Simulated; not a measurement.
Starting structure for CO on the 1x1 (110) surface of 3C silicon carbide (cut with top plane C + Si), one in a 2x2 cell, started at the site 'hollow C-C-Si-Si'.

Host crystal: 3C silicon carbide, with a band gap (PBE, scalar-relativistic without spin-orbit coupling).

```yaml
crystal:
  lattice:
    - [6.19426, 0.00000, 0.00000]
    - [0.00000, 8.76000, 0.00000]
    - [0.00000, 0.00000, 27.00000]
  atoms:
    - { symbol: C, position: [0.00000, 0.36841, 0.35704] }
    - { symbol: C, position: [0.00000, 0.86841, 0.35704] }
    - { symbol: C, position: [0.50000, 0.36841, 0.35704] }
    - { symbol: C, position: [0.50000, 0.86841, 0.35704] }
    - { symbol: Si, position: [0.25000, 0.27125, 0.36602] }
    - { symbol: Si, position: [0.25000, 0.77125, 0.36602] }
    - { symbol: Si, position: [0.75000, 0.27125, 0.36602] }
    - { symbol: Si, position: [0.75000, 0.77125, 0.36602] }
    - { symbol: C, position: [0.25000, 0.11854, 0.41341] }
    - { symbol: C, position: [0.25000, 0.61854, 0.41341] }
    - { symbol: C, position: [0.75000, 0.11854, 0.41341] }
    - { symbol: C, position: [0.75000, 0.61854, 0.41341] }
    - { symbol: Si, position: [0.00000, 0.99658, 0.41191] }
    - { symbol: Si, position: [0.00000, 0.49658, 0.41191] }
    - { symbol: Si, position: [0.50000, 0.99658, 0.41191] }
    - { symbol: Si, position: [0.50000, 0.49658, 0.41191] }
    - { symbol: C, position: [0.00000, 0.37268, 0.47117] }
    - { symbol: C, position: [0.00000, 0.87268, 0.47117] }
    - { symbol: C, position: [0.50000, 0.37268, 0.47117] }
    - { symbol: C, position: [0.50000, 0.87268, 0.47117] }
    - { symbol: Si, position: [0.25000, 0.24764, 0.47189] }
    - { symbol: Si, position: [0.25000, 0.74764, 0.47189] }
    - { symbol: Si, position: [0.75000, 0.24764, 0.47189] }
    - { symbol: Si, position: [0.75000, 0.74764, 0.47189] }
    - { symbol: C, position: [0.25000, 0.12267, 0.52883] }
    - { symbol: C, position: [0.25000, 0.62267, 0.52883] }
    - { symbol: C, position: [0.75000, 0.12267, 0.52883] }
    - { symbol: C, position: [0.75000, 0.62267, 0.52883] }
    - { symbol: Si, position: [0.00000, 0.99762, 0.52811] }
    - { symbol: Si, position: [0.00000, 0.49762, 0.52811] }
    - { symbol: Si, position: [0.50000, 0.99762, 0.52811] }
    - { symbol: Si, position: [0.50000, 0.49762, 0.52811] }
    - { symbol: C, position: [0.00000, 0.36850, 0.58659] }
    - { symbol: C, position: [0.00000, 0.86850, 0.58659] }
    - { symbol: C, position: [0.50000, 0.36850, 0.58659] }
    - { symbol: C, position: [0.50000, 0.86850, 0.58659] }
    - { symbol: Si, position: [0.25000, 0.24654, 0.58809] }
    - { symbol: Si, position: [0.25000, 0.74654, 0.58809] }
    - { symbol: Si, position: [0.75000, 0.24654, 0.58809] }
    - { symbol: Si, position: [0.75000, 0.74654, 0.58809] }
    - { symbol: C, position: [0.25000, 0.11836, 0.64296] }
    - { symbol: C, position: [0.25000, 0.61836, 0.64296] }
    - { symbol: C, position: [0.75000, 0.11836, 0.64296] }
    - { symbol: C, position: [0.75000, 0.61836, 0.64296] }
    - { symbol: Si, position: [0.00000, 0.02120, 0.63398] }
    - { symbol: Si, position: [0.00000, 0.52120, 0.63398] }
    - { symbol: Si, position: [0.50000, 0.02120, 0.63398] }
    - { symbol: Si, position: [0.50000, 0.52120, 0.63398] }
    - { symbol: C, position: [0.00000, 0.28100, 0.67185] }
    - { symbol: O, position: [0.00000, 0.28100, 0.71444] }
```

All values below come from PBE (plane waves to 420 eV, PAW).

Set-up: 50 atoms, 7.7 Å thick at the start under the adsorbate (thin: gaps and levels are the slab's own); mesh 3x3x1; 0.01 eV smearing; dipole correction on; 24 atoms held, the rest relaxed; symmetry of the start imposed; no spin, no spin-orbit, no U, no dispersion correction. Held atoms (counted from 1): 1, 2, 3, 4, 5, 6, 7, 8, 9, 10, 11, 12, 13, 14, 15, 16, 17, 18, 19, 20, 21, 22, 23, 24.

**Question.** Which atoms move most when this structure relaxes, how far, and what energy is gained?

**Answer.** the energy falls by 2.10 eV. At the end it is bonded to Si. In PBE it is, or lies within 0.03 eV of, the lowest of the starts that converged. Moves over a fifth of the largest (Å, atoms counted from 1):

```csv
atom,Δx,Δy,Δz
C49,0.00,0.74,0.69
O50,0.00,0.47,0.65
```

Path of the relaxation:

```json
[
 {"step": "1", "E − E_final (eV)": "2.104"},
 {"step": "2", "E − E_final (eV)": "1.033"},
 {"step": "3", "E − E_final (eV)": "0.413"},
 {"step": "4", "E − E_final (eV)": "0.164"},
 {"step": "5", "E − E_final (eV)": "0.051"},
 {"step": "6", "E − E_final (eV)": "0.008"},
 {"step": "7", "E − E_final (eV)": "0.001"},
 {"step": "8", "E − E_final (eV)": "0.000"}
]
```
